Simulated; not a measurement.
A structure of hcp Mg (1 1 0) on tetragonal HfO2 (1 1 0) (film strained to the substrate, started from cuts of the bulks and a machine-learned relaxation; slabs Hf12O20 and Mg12, which can lie off the formulas) off equilibrium:

```
CELL_PARAMETERS angstrom
      5.09734     0.00000    -0.07962
      0.00000     5.26406    -0.20266
      0.86170    -3.20931    25.18420
ATOMIC_POSITIONS crystal
  Hf 0.26590 0.38128 0.04852
  Hf 0.75842 0.88165 0.05043
  Hf 0.73503 0.53675 0.14988
  Hf 0.27188 0.03767 0.14985
  O  0.94299 0.58107 0.08056
  O  0.07635 0.08391 0.08058
  O  0.46417 0.72356 0.09886
  O  0.55015 0.22484 0.09896
  Hf 0.25894 0.55768 0.25134
  Hf 0.73107 0.05785 0.25136
  O  0.46604 0.78014 0.20140
  O  0.53303 0.28008 0.20140
  O  0.93760 0.89371 0.18107
  O  0.06424 0.39386 0.18124
  Hf 0.72084 0.70754 0.35301
  Hf 0.25078 0.20713 0.35302
  O  0.92830 0.75321 0.28187
  O  0.05634 0.25311 0.28187
  O  0.45563 0.90436 0.30241
  O  0.52521 0.40428 0.30246
  Hf 0.25301 0.70344 0.45526
  Hf 0.70051 0.20420 0.45525
  O  0.43599 0.95021 0.40303
  O  0.52630 0.45022 0.40312
  O  0.91531 0.05935 0.38304
  O  0.05030 0.55918 0.38321
  Hf 0.74567 0.78026 0.54843
  Hf 0.18954 0.28205 0.54914
  O  0.98177 0.98638 0.48992
  O  0.96566 0.48626 0.49039
  O  0.48373 0.98868 0.50408
  O  0.46106 0.48946 0.50469
  Mg 0.22799 0.92030 0.62082
  Mg 0.74793 0.31715 0.62110
  Mg 0.23917 0.48448 0.68713
  Mg 0.73059 0.87100 0.68794
  Mg 0.23058 0.05106 0.75526
  Mg 0.73407 0.43010 0.75621
  Mg 0.23196 0.61689 0.82251
  Mg 0.72901 0.99538 0.82328
  Mg 0.22621 0.17904 0.88936
  Mg 0.73070 0.56695 0.89047
  Mg 0.23150 0.73885 0.95755
  Mg 0.72051 0.13572 0.95547
```

Computed with PBE (plane waves to 420 eV, PAW). Spin–orbit coupling is left out; the runs are not spin-polarised. Its k-point mesh 5×5×1, Fermi–Dirac width 0.05 eV.

Question: What forces act on the atoms (eV/Å, in the order given), and what is the pressure?

Answer: 
| atom | Fx | Fy | Fz |
|---|---|---|---|
| Hf1 | 0.031 | -0.220 | 0.540 |
| Hf2 | -0.040 | -0.078 | 0.651 |
| Hf3 | -0.011 | -0.166 | 0.707 |
| Hf4 | 0.041 | -0.106 | 0.680 |
| O5 | 0.332 | 0.179 | -0.380 |
| O6 | -0.344 | 0.243 | -0.283 |
| O7 | 0.013 | -0.252 | -0.896 |
| O8 | -0.152 | -0.141 | -0.872 |
| Hf9 | 0.135 | 0.088 | 0.209 |
| Hf10 | -0.124 | 0.086 | 0.205 |
| O11 | -0.062 | -0.068 | -0.330 |
| O12 | 0.020 | -0.079 | -0.327 |
| O13 | 0.019 | -0.063 | -0.332 |
| O14 | -0.039 | -0.063 | -0.309 |
| Hf15 | -0.150 | -0.105 | -0.436 |
| Hf16 | 0.127 | -0.091 | -0.441 |
| O17 | -0.057 | -0.071 | 0.079 |
| O18 | 0.053 | -0.078 | 0.075 |
| O19 | 0.015 | 0.021 | -0.038 |
| O20 | -0.018 | 0.030 | -0.032 |
| Hf21 | 0.042 | 0.155 | -0.027 |
| Hf22 | -0.061 | 0.085 | -0.017 |
| O23 | 0.084 | -0.079 | 0.519 |
| O24 | -0.069 | -0.083 | 0.538 |
| O25 | -0.063 | 0.065 | 0.288 |
| O26 | 0.076 | 0.063 | 0.292 |
| Hf27 | 0.039 | 0.023 | -0.546 |
| Hf28 | 0.514 | 0.389 | -1.382 |
| O29 | -0.116 | 0.050 | 0.249 |
| O30 | 0.147 | 0.111 | 0.180 |
| O31 | -0.049 | 0.034 | -0.097 |
| O32 | 0.171 | 0.108 | -0.030 |
| Mg33 | 0.054 | -0.634 | 0.888 |
| Mg34 | -0.588 | 0.133 | 0.728 |
| Mg35 | -0.006 | 0.013 | -0.150 |
| Mg36 | -0.051 | -0.042 | -0.123 |
| Mg37 | 0.001 | -0.004 | 0.013 |
| Mg38 | 0.000 | 0.049 | -0.008 |
| Mg39 | 0.000 | 0.033 | 0.011 |
| Mg40 | -0.016 | 0.006 | 0.008 |
| Mg41 | 0.011 | 0.084 | 0.073 |
| Mg42 | 0.011 | -0.022 | 0.050 |
| Mg43 | 0.100 | 0.078 | 0.193 |
| Mg44 | -0.022 | 0.317 | -0.119 |

Pressure: 0.02 GPa.
